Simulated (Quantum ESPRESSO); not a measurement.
# Habitual settings against a tight run: LaSiI (P-3m1, 6 atoms in the cell)

Self-consistent single point.

```xyz
6
Lattice="4.2056 0.0000 0.0000 -2.1028 3.6421 0.0000 0.0000 0.0000 12.0072" Properties=species:S:1:pos:R:3 pbc="T T T"
La     0.0000     0.0000     2.0370
La     0.0000     0.0000     9.9702
Si     0.0000     2.4281     0.0665
Si     2.1028     1.2140    11.9407
I      0.0000     2.4281     7.8007
I      2.1028     1.2140     4.2065
```

Method of the run: PBEsol, GBRV 1.5 ultrasoft (PBESOL) pseudopotentials (plane waves; Quantum ESPRESSO).

Base settings: ecutwfc = 40 Ry; ecutrho = 200 Ry; occupations = smearing; smearing = mp; degauss = 0.0073499 Ry; potentials = {La: la_pbesol_v1.uspp.F.UPF, Si: si_pbesol_v1.uspp.F.UPF, I: i_pbesol_v1.uspp.F.UPF}; K_POINTS = automatic 6 6 2 0 0 0; conv_thr = 1e-10 Ry; mixing_beta = 0.7.

Tight run (finer mesh or higher cutoff; not a proven limit): ecutwfc: 40 Ry → 56 Ry; ecutrho: 200 Ry → 280 Ry; conv_thr: 1e-10 Ry → 7.3e-11 Ry; K_POINTS: automatic 6 6 2 0 0 0 → automatic 9 9 3 0 0 0. It gave Fermi level (on the code's own zero) 8.10 eV; pressure -0.80 GPa; largest force (vector length) 0.106 eV/Å.

Quick runs, as changes from the base:
- A: the base itself
- B: ecutwfc: 40 Ry → 24 Ry; ecutrho: 200 Ry → 120 Ry; pseudopotentials: {La: la_pbesol_v1.uspp.F.UPF, Si: si_pbesol_v1.uspp.F.UPF, I: i_pbesol_v1.uspp.F.UPF} → {La: la_lda_v1.uspp.F.UPF, Si: si_lda_v1.uspp.F.UPF, I: i_lda_v1.uspp.F.UPF}; K_POINTS: automatic 6 6 2 0 0 0 → automatic 6 6 6 0 0 0 [LDA (PZ)]
- C: ecutwfc: 40 Ry → 32 Ry; ecutrho: 200 Ry → 160 Ry; conv_thr: 1e-10 Ry → 7.3e-06 Ry; K_POINTS: automatic 6 6 2 0 0 0 → automatic 6 6 6 0 0 0
- D: ecutwfc: 40 Ry → 20 Ry; ecutrho: 200 Ry → 100 Ry; smearing: mp → fd; degauss: 0.0073499 Ry → 0.0099958 Ry; K_POINTS: automatic 6 6 2 0 0 0 → automatic 2 2 2 1 1 1
- E: ecutwfc: 40 Ry → 28 Ry; ecutrho: 200 Ry → 140 Ry; degauss: 0.0073499 Ry → 0.0147 Ry; pseudopotentials: {La: la_pbesol_v1.uspp.F.UPF, Si: si_pbesol_v1.uspp.F.UPF, I: i_pbesol_v1.uspp.F.UPF} → {La: la_lda_v1.uspp.F.UPF, Si: si_lda_v1.uspp.F.UPF, I: i_lda_v1.uspp.F.UPF}; K_POINTS: automatic 6 6 2 0 0 0 → automatic 4 4 4 0 0 0 [LDA (PZ)]
- F: ecutwfc: 40 Ry → 20 Ry; ecutrho: 200 Ry → 100 Ry; degauss: 0.0073499 Ry → 0.0147 Ry; conv_thr: 1e-10 Ry → 7.3e-06 Ry; K_POINTS: automatic 6 6 2 0 0 0 → automatic 4 4 4 1 1 1

Energies are extrapolated to zero smearing width, which holds to low order in the width alone (under cold and Methfessel-Paxton smearing the free energy itself is taken).

Dashes: energy of B, E, another energy zero; pressure of C, F, not trusted under this conv_thr with d or f elements; time of D, under 30 s.

† marks runs with another functional, U, potentials or spin treatment: their distance from the tight run is not a convergence error alone.

The count of work is k-points × plane waves × bands × iterations; it is no time. Core times come from one kind of shared machine and are given to one figure; runs under 30 s give none.

The starting cell comes from a database of computed structures (which also holds hypothetical and non-ambient phases and stackings), without a prior relaxation at this level. Its lattice was rescaled by a random factor within 2.5 % of one.

```tsv
run	energy less tight (meV/atom)	pressure less tight (GPa)	largest miss in a force vector (eV/Å)	count of work / tight	core time / tight (rough)
A	2.3	-0.24	0.065	0.29	0.4
B†	–	-1.59	0.106	0.38	0.3
C	3.2	–	0.063	0.32	0.3
D	58.8	-0.81	0.036	0.019	–
E†	–	-1.31	0.095	0.14	0.2
F	10.8	–	0.024	0.084	0.1
```

Among the runs at the tight run's level, the energy misses run from 2.3 to 58.8 meV/atom.
